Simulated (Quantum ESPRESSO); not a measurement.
Worked example: dielectric-response calculation of KInO2 (R-3m, 4 atoms in the cell) in Quantum ESPRESSO.

Method: LDA (PZ), GBRV 1.5 ultrasoft (LDA) pseudopotentials (plane waves; Quantum ESPRESSO).

```
CELL_PARAMETERS angstrom
      1.65331     0.95454     6.09432
     -1.65331     0.95454     6.09432
      0.00000    -1.90908     6.09432
ATOMIC_POSITIONS crystal
  K  0.50000 0.50000 0.50000
  In 0.00000 0.00000 0.00000
  O  0.27127 0.27127 0.27127
  O  0.72873 0.72873 0.72873
```

Reference input (self-consistent single point, DFT, LDA (PZ), plane waves, GBRV 1.5 ultrasoft (LDA) pseudopotentials): ecutwfc = 40 Ry; ecutrho = 200 Ry; occupations = fixed; potentials = {K: k_lda_v1.4.uspp.F.UPF, In: in_lda_v1.4.uspp.F.UPF, O: o_lda_v1.2.uspp.F.UPF}; K_POINTS = automatic 5 5 5 0 0 0; nbnd = 21; conv_thr = 1e-11 Ry; mixing_beta = 0.5. This run's input differs from it in these lines:

```diff
@@ -13,4 +13,4 @@
  ntyp = 3
- ecutwfc = 40
- ecutrho = 200
+ ecutwfc = 32
+ ecutrho = 160
  occupations = 'fixed'
```

Step 2 (ph.x):

```fortran
phonons at the zone centre
&inputph
 prefix = 'run'
 outdir = './out'
 tr2_ph = 1.0d-14
 trans = .false.
 epsil = .true.
 zeu = .true.
/
0.0 0.0 0.0
```

Output (repeated stretches shortened):

Output of step 1:

```
     Self-consistent Calculation

     iteration #  1     ecut=    32.00 Ry     beta= 0.50

---- Real-time Memory Report at c_bands before calling an iterative solver
            92 MiB given to the printing process from OS
            34 MiB allocation reported by mallinfo(arena+hblkhd)
------------------

     total energy              =    -254.42611573 Ry
     estimated scf accuracy    <       1.33308739 Ry

     iteration #  2     ecut=    32.00 Ry     beta= 0.50

---- Real-time Memory Report at c_bands before calling an iterative solver
           120 MiB given to the printing process from OS
   [... lines left out ...]

---- Real-time Memory Report at c_bands before calling an iterative solver
           124 MiB given to the printing process from OS
            60 MiB allocation reported by mallinfo(arena+hblkhd)
------------------

     total energy              =    -254.83141866 Ry
     estimated scf accuracy    <          5.8E-11 Ry

     iteration # 14     ecut=    32.00 Ry     beta= 0.50

---- Real-time Memory Report at c_bands before calling an iterative solver
           124 MiB given to the printing process from OS
            60 MiB allocation reported by mallinfo(arena+hblkhd)
------------------
     End of self-consistent calculation

     highest occupied, lowest unoccupied level (ev):     7.4857    9.6496

!    total energy              =    -254.83141866 Ry
     estimated scf accuracy    <          4.0E-13 Ry

     convergence has been achieved in  14 iterations

     Forces acting on atoms (cartesian axes, Ry/au):

     atom    1 type  1   force =    -0.00000000    0.00000000   -0.00000000
     atom    2 type  2   force =     0.00000000    0.00000000    0.00000000
     atom    3 type  3   force =     0.00000000    0.00000000    0.00271959
     atom    4 type  3   force =     0.00000000    0.00000000   -0.00271959

     Total force =     0.003846     Total SCF correction =     0.000002

          total   stress  (Ry/bohr**3)                   (kbar)     P=     -102.38
  -0.00067164   0.00000000   0.00000000          -98.80        0.00        0.00
   0.00000000  -0.00067164   0.00000000            0.00      -98.80        0.00
   0.00000000   0.00000000  -0.00074461            0.00        0.00     -109.54

   JOB DONE.
```

Output of step 2:

```
     Reading xml data from directory:

     ./out/run.save/

     G-vector sticks info
     --------------------
     sticks:   dense  smooth     PW     G-vecs:    dense   smooth      PW
     Sum         927     739    251                13289     9533    1915

     Reading collected, re-writing distributed wavefunctions in ./out/

     Number and degeneracy of irreps per q-point
       N         xq(1)         xq(2)         xq(3)   N irreps
       1   0.000000000   0.000000000   0.000000000       8
        1   2   1   1   1   2   2   2

     Calculation of q =    0.0000000   0.0000000   0.0000000

     phonons at the zone centre

     bravais-lattice index     =            0
     lattice parameter (alat)  =      12.0684  a.u.
     unit-cell volume          =     389.4226 (a.u.)^3
     number of atoms/cell      =            4
     number of atomic types    =            3
     kinetic-energy cut-off    =      32.0000  Ry
     charge density cut-off    =     160.0000  Ry
     convergence threshold     =      1.0E-14
     beta                      =       0.7000
     number of iterations used =            4
     Exchange-correlation= PZ
   [... lines left out ...]
                                                       0.900   0.900

     Mode symmetry, D_3d (-3m)  point group:

     Electric field:
     Dielectric constant
     Born effective charges as d Force / d E

     Atomic displacements:
     There are    8 irreducible representations

     Representation     1      1 modes -  To be done

     Representation     2      2 modes -  To be done

     Representation     3      1 modes -  To be done

     Representation     4      1 modes -  To be done

     Representation     5      1 modes -  To be done

     Representation     6      2 modes -  To be done

     Representation     7      2 modes -  To be done

     Representation     8      2 modes -  To be done
     Electric Fields Calculation

      iter #   1   av.it.:   8.6
      thresh= 1.000E-02 alpha_mix =  0.700 |ddv_scf|^2 =  6.846E-07

      iter #   2   av.it.:  15.2
      thresh= 8.274E-05 alpha_mix =  0.700 |ddv_scf|^2 =  2.031E-06

   [... 4 blocks of this kind left out ...]

      iter #   7   av.it.:  14.6
      thresh= 1.135E-07 alpha_mix =  0.700 |ddv_scf|^2 =  2.809E-15

     End of electric fields calculation
          Dielectric constant in cartesian axis

          (       4.278348841       0.000000000       0.000000000 )
          (       0.000000000       4.278348841      -0.000000001 )
          (      -0.000000000      -0.000000001       3.465857783 )

          Effective charges (d Force / dE) in cartesian axis without acoustic sum rule applied (asr)

           atom    1  K     Mean Z*:        1.22176
      Ex  (        1.02841       -0.00000       -0.00000 )
      Ey  (       -0.00000        1.02841        0.00000 )
      Ez  (        0.00000        0.00000        1.60847 )
           atom    2  In    Mean Z*:        2.99562
      Ex  (        3.53224        0.00000        0.00000 )
      Ey  (        0.00000        3.53224        0.00000 )
      Ez  (       -0.00000        0.00000        1.92237 )
           atom    3  O     Mean Z*:       -2.06958
      Ex  (       -2.25140        0.00000        0.00000 )
      Ey  (        0.00000       -2.25140        0.00000 )
      Ez  (        0.00000        0.00000       -1.70595 )
           atom    4  O     Mean Z*:       -2.06958
      Ex  (       -2.25140        0.00000       -0.00000 )
      Ey  (        0.00000       -2.25140        0.00000 )
      Ez  (       -0.00000        0.00000       -1.70595 )

   [... lines left out ...]
      E*x (        1.01394       -0.00000       -0.00000 )
      E*y (       -0.00000        1.01394       -0.00000 )
      E*z (        0.00000       -0.00000        1.57874 )
           atom    2  In    Mean Z*:        2.97606
      E*x (        3.51778        0.00000        0.00000 )
      E*y (        0.00000        3.51778        0.00000 )
      E*z (       -0.00000        0.00000        1.89264 )
           atom    3  O     Mean Z*:       -2.08914
      E*x (       -2.26586        0.00000        0.00000 )
      E*y (        0.00000       -2.26586       -0.00000 )
      E*z (        0.00000       -0.00000       -1.73569 )
           atom    4  O     Mean Z*:       -2.08914
      E*x (       -2.26586        0.00000       -0.00000 )
      E*y (        0.00000       -2.26586       -0.00000 )
      E*z (       -0.00000       -0.00000       -1.73569 )
   JOB DONE.
```

The run converged in 14 iterations.  The full log also holds: “c_bands:  1 eigenvalues not converged”.

Summary of the result:
| Property | Value |
|---|---|
| Free energy E − TS | -3467.1581 eV |
| Top of the valence band (on the code's own zero) | 7.49 eV |
| Gap on the k-point mesh | 2.16 eV |
| Pressure (not converged with the cutoff: the same cell gives -5.68 GPa at 40 Ry) | -10.24 GPa |
| Largest force (vector length) | 0.070 eV/Å |
| ε∞ at this k-point mesh, which may be far from converged in small-gap cells (xx, yy, zz) | 4.28, 4.28, 3.47 |
| Born charges at this mesh (mean of the diagonal, e) | K 1.20, In 2.98, O -2.09, O -2.09 |

The starting cell comes from a database of computed structures (which also holds hypothetical and non-ambient phases and stackings), without a prior relaxation at this level. Its lattice was rescaled by up to half a per cent.
